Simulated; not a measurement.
Start from MgTe in the wurtzite structure (space group P6_3mc, No. 186; a = 4.608 Å, c = 7.501 Å). Axes: x lies along a and z along c of the hexagonal cell.

Computed with PBE, spin-orbit coupling left out.

For the base:

The pressure comes out as 0.00 GPa.

One thing is altered: strain tensor (xx, yy, zz, yz, xz, xy) = (−0.57, −1.11, −0.88, +0.51, +0.46, +1.34) %; the atoms relax in the strained cell.

### Question
Estimate the effect on the largest internal atomic displacement.

### Answer
The largest internal atomic displacement comes out as 0.040 Å.

### Question
Estimate the effect on the pressure.

### Answer
The pressure (mean of the normal stresses, compression positive) goes from zero to 0.91 GPa.

Stability against distortions was not tested.
